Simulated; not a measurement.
Take a 10-atom supercell of PbTiO3 (space group P4mm, No. 99; a = 3.859 Å, c = 4.269 Å) at its relaxed geometry as the base.

Level of theory: DFT with PBEsol, PAW potentials and a 420 eV plane-wave cutoff, scalar-relativistic without spin-orbit coupling, earlier PAW set.

One neutral defect a cell, atoms relaxed at fixed cell.

One change was made to it. Results:

| quantity | base | after |
|---|---|---|
| largest displacement of a host atom from its site in the perfect cell | – | 0.29 Å |
| pressure | 0.0 GPa | -2.5 GPa |

Q: Name the change that was made.
(A) Ge on a Pb site
(B) Ti interstitial (started 2.00 Å from the nearest host atom)
(C) Pb vacancy, symmetric start

A: A, Ge on a Pb site. For comparison, the largest displacement of a host atom from its site in the perfect cell in the other runs: Pb vacancy, symmetric start gives 0.10 Å; Ti interstitial (started 2.00 Å from the nearest host atom) gives 0.90 Å.

Other magnetic orders, which the real material may have, were not ruled out. The cell is small, so the values are those of an ordered compound at a high defect concentration; dilute-limit values will differ. A case with no gap was solved on a k-mesh chosen for an insulator, which is coarse for it. Defects with a symmetric start kept the site's symmetry and may sit on a saddle; the others started slightly shaken. Starting moments died away, wholly or in part, for Ge on a Pb site and Ti interstitial (started 2.00 Å from the nearest host atom); another magnetic solution may exist. No Hubbard U is applied, and correlation can decide whether such a compound is a metal. Spin-polarised in the final run: Ge on a Pb site, Pb vacancy and Ti interstitial (started 2.00 Å from the nearest host atom); the other runs are not.
